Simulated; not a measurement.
**Monolayer 1H MoTe2 under -4 % biaxial strain**

Computed with HSE06, at the PBE geometry (plane waves to 420 eV, PAW).

Set-up: 3 atoms; mesh 6x6x1; 0.025 eV smearing; dipole correction on; single point; on the structure that PBE left under its start's symmetry; no spin, no spin-orbit, no U.

```json
{
 "gap_of_the_slab_on_its_k_mesh": "1.59 eV",
 "highest_filled_level_below_the_top_vacuum_level": "5.05 eV",
 "cost": "around 2.3 core-minutes (rough)"
}
```
